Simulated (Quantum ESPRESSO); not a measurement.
**Relaxation of cell and atoms of ZnS (F-43m, 2 atoms in the cell) at several settings**

```
CELL_PARAMETERS angstrom
     -2.69368     0.00000     2.69368
      0.00000     2.69368     2.69368
     -2.69368     2.69368     0.00000
ATOMIC_POSITIONS crystal
  Zn 0.00000 0.00000 0.00000
  S  0.25000 0.25000 0.25000
```

Base: PBE, PseudoDojo standard norm-conserving (PBE) pseudopotentials run with Quantum ESPRESSO 7.5. Its settings: ecutwfc = 85 Ry; occupations = fixed; potentials = {Zn: Zn.upf, S: S.upf}; K_POINTS = automatic 7 7 7 0 0 0; nbnd = 17; conv_thr = 1e-11 Ry. Starting volume 19.55 Å³ per atom.

Each line gives the change from the base single point and the result:

- calculation: scf → vc-relax; tprnfor: true → default; tstress: true → default; ecutwfc: 85 Ry → 51 Ry: pressure -198.53 GPa; final cell a = b = c = 3.484 Å, α = β = γ = 60.00°; final volume per atom 14.95 Å³; relaxation steps 5; free energy against the base single point 3846.8 meV/atom. This collapse is a numerical artefact, not a property of ZnS: 51 Ry is far too low for these potentials, and with the plane-wave set held fixed during the relaxation, shrinking the cell raises the effective cutoff and so lowers the energy. The pressure and energy come from a last run with a fresh basis at 51 Ry, and the energy difference mixes two cutoffs.
- calculation: scf → vc-relax; tprnfor: true → default; tstress: true → default; vdw_corr: default → grimme-d3; dftd3_version: default → 4; dftd3_threebody: default → false [DFT, PBE-D3(BJ), plane waves, PseudoDojo standard norm-conserving (PBE) pseudopotentials]: pressure -0.02 GPa; final cell a = 3.801 Å, b = 3.801 Å, c = 3.801 Å, α = 60.00°, β = 60.00°, γ = 60.00°; final volume per atom 19.42 Å³; relaxation steps 2.
- calculation: scf → vc-relax; tprnfor: true → default; tstress: true → default; press: default → -20 kbar: pressure -1.98 GPa; final cell a = 3.888 Å, b = 3.888 Å, c = 3.888 Å, α = 60.00°, β = 60.00°, γ = 60.00°; final volume per atom 20.78 Å³; relaxation steps 4; free energy against the base single point -0.3 meV/atom.

The starting cell comes from a database of computed structures (which also holds hypothetical and non-ambient phases and stackings), without a prior relaxation at this level.
